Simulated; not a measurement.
System: MnAu (Pm-3m, No. 221; start mp-12674). Method: PBEsol (PAW).

Run with plane-wave cutoff 500 eV, 18×18×18 k mesh, Fermi–Dirac smearing 0.1 eV, spin-polarised start, scalar-relativistic PAW data made under PBE.

Cell (relaxed at this level):

```
CELL_PARAMETERS angstrom
      3.15621     0.00000     0.00000
      0.00000     3.15621     0.00000
      0.00000     0.00000     3.15621
ATOMIC_POSITIONS crystal
  Mn 0.50000 0.50000 0.50000
  Au 0.00000 0.00000 0.00000
```

Q: What does this level give for the magnetic moment (largest site, within a sphere)?

A: 
- magnetic moment (largest site, within a sphere): 3.81 μB

The run finds no gap.

Note: the run is ferromagnetic, since a cell with one Mn atom can't hold antiparallel Mn moments; antiferromagnetic order, which real MnAu shows, was not tried; the relaxation could not lower the start's symmetry, so the cell can be a saddle point above a distorted one.

Moments are spin moments.

Spin–orbit coupling is not included; it can shift volumes and moduli of such heavy elements.

The computed numbers hold no vibrational or temperature effects.

Cost on a shared machine: roughly 2.4 core-minutes.

A start named mp-… is a Materials Project structure, which can be a computed phase never made.
